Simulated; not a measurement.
An unnamed-code run: non-magnetic bcc Yb (one-atom cell), reached by relaxing fcc Yb from an antiferromagnetic start; r2SCAN (unnamed code; PAW; 500 eV plane waves; no spin-orbit coupling), earlier PAW set.

Input:

Unnamed-code input:
```yaml
crystal:
  lattice:
    - [-2.0346617019, 2.0346617019, 2.0355800007]
    - [2.0346617019, -2.0346617019, 2.0355800007]
    - [2.0346617019, 2.0346617019, -2.0355800007]
  atoms:
    - { symbol: Yb, position: [0, 0, 0] }
basis: { ecutwfc: 500, ecutrho_ratio: 4, xc_grid: 4, fft_grid_basis: typed }
kpoints: { mp_grid: { grid: [16, 16, 16] } }
hamiltonian:
  xc: r2scan
  dispersion: none
  pseudopotentials: { paw: { folder: ./paw }, kind: paw }
scf: { occupations: { method: fermi_dirac, width: 0.05 }, convergence: { dr2_threshold: 0.0000000001 } }
output: { forces: true, stress: true }
checkpoint: { write: state.ck, write_every: 1000 }
```

Output:

```
WARN dft: RAYON_NUM_THREADS=1 ignored (pool sized by the plan → 1); use --threads N
Pseudopotentials: kind: paw
Pseudopotential: Yb, paw, valence charge 24
Functional definition: r2SCAN
Crystal: 1 atoms, lattice volume = 33.708 Å³
Basis set: ecut = 500 eV, 887 PW (Γ), exchange–correlation on 108×108×108 points (64 copies of the dense FFT grid, shifted against one another)
Bands: 16, of which v1, the nominal top of the filled ones, is band 12 counted from 1 (11 counted from 0)
Symmetry: 16 space group operations
Space group: I4/mmm (ITA 139), of the structure as read, at distance tolerance 3.2e-5 Å
k-points: 349 of 4096
PAW frozen core: Yb, regenerated for the run's functional
Initial density: superposition of atomic densities (chi_scale 0.1, normalization cell)
Initial wavefunctions: pseudopotential atomic-orbital guess
Eigensolver: davidson
Functional: x = r2scan, c = r2scan; τ floored in thin density (d = 2e-4 eV/Å³)
SCF iter   1: F=—  HF=-13806.261457 eV  |F-HF|=—  |Δ(HF+E_count)|=         —  Δρ=6.82e-2  dr2=1.15e0  dr2_τ=1.95e-3  ethr=3.10e-3  ⟨swp⟩=5.9  Hψ=33615  notcnv=0
all-band conjugate gradients solve this SCF's bands
preconditioner: auto → Kerker (q_TF=auto, 2.578 Å⁻¹)
SCF iter   2: F=—  HF=-13808.171009 eV  |F-HF|=—  |Δ(HF+E_count)|=    1.91e0  Δρ=4.13e-1  dr2=4.12e1  dr2_τ=7.09e-2  ethr=3.10e-3  ⟨swp⟩=5.9  Hψ=21991  notcnv=0  defer=225  recentre
SCF iter   3: F=—  HF=-13806.191045 eV  |F-HF|=—  |Δ(HF+E_count)|=    1.98e0  Δρ=5.25e-2  dr2=6.84e-1  dr2_τ=1.36e-3  ethr=3.10e-3  ⟨swp⟩=4.4  Hψ=19899  notcnv=0
SCF iter   4: F=—  HF=-13806.116278 eV  |F-HF|=—  |Δ(HF+E_count)|=   7.48e-2  Δρ=3.00e-2  dr2=2.28e-1  dr2_τ=3.27e-4  ethr=2.85e-3  ⟨swp⟩=3.9  Hψ=13827  notcnv=0
SCF iter   5: F=—  HF=-13806.126661 eV  |F-HF|=—  |Δ(HF+E_count)|=   1.04e-2  Δρ=3.01e-2  dr2=2.32e-1  dr2_τ=7.61e-4  ethr=9.50e-4  ⟨swp⟩=1.8  Hψ=7960  notcnv=0
SCF iter   6: F=—  HF=-13806.116175 eV  |F-HF|=—  |Δ(HF+E_count)|=   1.05e-2  Δρ=2.60e-2  dr2=1.64e-1  dr2_τ=1.43e-4  ethr=9.50e-4  ⟨swp⟩=4.0  Hψ=13994  notcnv=0
SCF iter   7: F=—  HF=-13806.119154 eV  |F-HF|=—  |Δ(HF+E_count)|=   2.98e-3  Δρ=2.77e-2  dr2=1.89e-1  dr2_τ=1.60e-4  ethr=6.83e-4  ⟨swp⟩=1.0  Hψ=8256  notcnv=0
SCF iter   8: F=—  HF=-13806.112075 eV  |F-HF|=—  |Δ(HF+E_count)|=   7.08e-3  Δρ=1.48e-2  dr2=5.47e-2  dr2_τ=4.06e-5  ethr=6.83e-4  ⟨swp⟩=2.1  Hψ=5976  notcnv=0
SCF iter   9: F=—  HF=-13806.108765 eV  |F-HF|=—  |Δ(HF+E_count)|=   3.31e-3  Δρ=6.39e-3  dr2=1.03e-2  dr2_τ=4.33e-6  ethr=2.28e-4  ⟨swp⟩=2.1  Hψ=6419  notcnv=0
SCF iter  10: F=—  HF=-13806.107946 eV  |F-HF|=—  |Δ(HF+E_count)|=   8.19e-4  Δρ=5.65e-4  dr2=6.52e-5  dr2_τ=1.61e-6  ethr=4.29e-5  ⟨swp⟩=2.5  Hψ=9041  notcnv=0
SCF iter  11: F=—  HF=-13806.107977 eV  |F-HF|=—  |Δ(HF+E_count)|=   3.14e-5  Δρ=1.03e-3  dr2=2.43e-4  dr2_τ=1.05e-6  ethr=2.72e-7  ⟨swp⟩=2.7  Hψ=12853  notcnv=0
SCF iter  12: F=—  HF=-13806.107963 eV  |F-HF|=—  |Δ(HF+E_count)|=   1.38e-5  Δρ=2.05e-4  dr2=9.63e-6  dr2_τ=3.58e-7  ethr=2.72e-7  ⟨swp⟩=2.5  Hψ=9347  notcnv=0
SCF iter  13: F=—  HF=-13806.107964 eV  |F-HF|=—  |Δ(HF+E_count)|=   7.73e-7  Δρ=6.27e-5  dr2=1.00e-6  dr2_τ=1.68e-8  ethr=4.01e-8  ⟨swp⟩=2.7  Hψ=9978  notcnv=0
SCF iter  14: F=—  HF=-13806.107964 eV  |F-HF|=—  |Δ(HF+E_count)|=   9.72e-8  Δρ=3.31e-5  dr2=2.66e-7  dr2_τ=1.29e-9  ethr=4.18e-9  ⟨swp⟩=1.5  Hψ=6266  notcnv=0
SCF iter  15: F=—  HF=-13806.107964 eV  |F-HF|=—  |Δ(HF+E_count)|=   4.78e-9  Δρ=4.64e-6  dr2=5.83e-9  dr2_τ=3.35e-10  ethr=1.11e-9  ⟨swp⟩=1.8  Hψ=6704  notcnv=0
SCF iter  16: F=—  HF=-13806.107964 eV  |F-HF|=—  |Δ(HF+E_count)|=   1.32e-9  Δρ=3.04e-7  dr2=1.18e-11  dr2_τ=1.49e-12  ethr=1.00e-12  ⟨swp⟩=6.8  Hψ=40638  notcnv=0
SCF iter  17: F=-13806.107964 eV  HF=-13806.107964 eV  |F-HF|=2.18e-11  |Δ(HF+E_count)|=  1.46e-11  Δρ=2.74e-7  dr2=2.27e-11  dr2_τ=1.27e-13  ethr=1.00e-12  ⟨swp⟩=6.7  Hψ=28438  notcnv=0
SCF 1 converged in 17 iterations: F = -13806.107964 eV  dr2 = 2.27e-11
SCF converged after 17 iterations
Free energy (F): -13806.107964 eV
Harris-Foulkes:  -13806.107964 eV  (|F-HF|=2.18e-11)
Internal energy: -13806.096296 eV  (E = F + TS)
E sigma→0 (E₀):  -13806.102130 eV
Entropy (-TS):   -0.011668 eV (-11.668 meV/atom)
Fermi energy:    11.147818 eV
--- Per-component energies (eV) ---
  E_band       = 2.723560
  E_kinetic    = 343.880888
  E_local      = -6539.381998  (includes V_loc(G=0)·N_el)
  E_nonlocal   = 949.420855
  E_hartree    = 2836.057355
  E_xc         = -152.484425
  E_vxc        = -205.497035  (∫ρ·V_xc dr)
  E_paw        = -7536.182733  (= ΣΔE_a)
  E_vpaw       = -230.125506  (= ΣTr[D̂ρ^β])
  E_aug_tail   = 0.000019  (compensation charges beyond the density's cutoff)
  E_vtau       = 12.312127  (kinetic-family band-sum trace: ∫τ·v_τ [+ j·A + Jᵃ·Aᵃ] dr)
  E_ewald      = -3708.230092
  E_core_change = 0.823834  (= ΣΔE_core)
  E_smearing   = -0.011668  (= −TS)
  E_closure    = 0.000000  (closes the sum)
  Σ components = -13806.107964   (vs F -13806.107964, Δ=0.00e0)
  [band-id]    e_kinetic+e_local+e_nonlocal+2·e_hartree+e_vxc+e_vpaw+e_augmentation_tail+e_vtau = 2.724061   (vs E_band 2.723560, Δ=5.02e-4)
--- Forces (eV/Å), atoms counted from 1 ---
  atom   1  Yb     0.00000000    -0.00000000     0.00000000
  max |Σ_I F_I| component: 6.16e-32 eV/Å
--- Stress (GPa, compression-positive) ---
       -0.012654       0.000000      -0.000000
        0.000000      -0.012654      -0.000000
        0.000000      -0.000000      -0.019631
  P = ⅓ Tr σ = -0.0150 GPa (-0.150 kbar)
  The stress holds the Pulay correction. Without it, at fixed plane waves, as pw.x and ABINIT print it: P = -0.0694 GPa
  The stress includes an estimate of the error left by incomplete SCF convergence (largest component -0.0003 GPa).
--- Band table ---
  band table: none
```

The state of the 4f shell was not checked for lower solutions. No phonon test of stability was made. Starting moments died away, wholly or in part, for ↑↓ start, q = (0, 1/2, 1/2), 2 atoms; another magnetic solution may exist. All final runs are without spin polarisation. The relaxation began from Yb in the fcc (Cu type) structure (space group Fm-3m, No. 225), in a 2-atom cell with ↑↓ starting moments. The cell shape was free, and it relaxed to bcc (Im-3m, No. 229, within 0.01 Å), which the final run describes with one atom.
